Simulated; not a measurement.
A calculation on MoS2 (P6₃/mmc, No. 194; start mp-1018809; layers stacked with Mo directly above Mo, as in 2H-NbS2, not with Mo above S as in natural 2H molybdenite) returned lattice constant a 3.143 Å, lattice parameter c 13.041 Å, equilibrium volume per atom 18.59 Å³/atom.

### Question
Which level of theory produced these numbers?
A. LDA
B. PBE-D4
C. PBE-D3(BJ)
D. PBEsol

### Answer
D, PBEsol

The others give: PBE-D4 3.159 Å, 12.212 Å, 17.59 Å³/atom; LDA 3.128 Å, 12.200 Å, 17.23 Å³/atom; PBE-D3(BJ) 3.156 Å, 12.125 Å, 17.43 Å³/atom.

Unless a cell is named, each level is at its own relaxed cell (LDA 17.23, PBE-D3(BJ) 17.43, PBE-D4 17.59, PBEsol 18.59 Å³/atom).

Caveats: the relaxation could not lower the start's symmetry, so the cell can be a saddle point above a distorted one (PBE-D4, LDA, PBE-D3(BJ), PBEsol). The program's density-functional and Hartree–Fock values are scalar-relativistic unless marked +SOC, with PAW data made under PBE.

A start named mp-… is a Materials Project structure, which can be a computed phase never made.
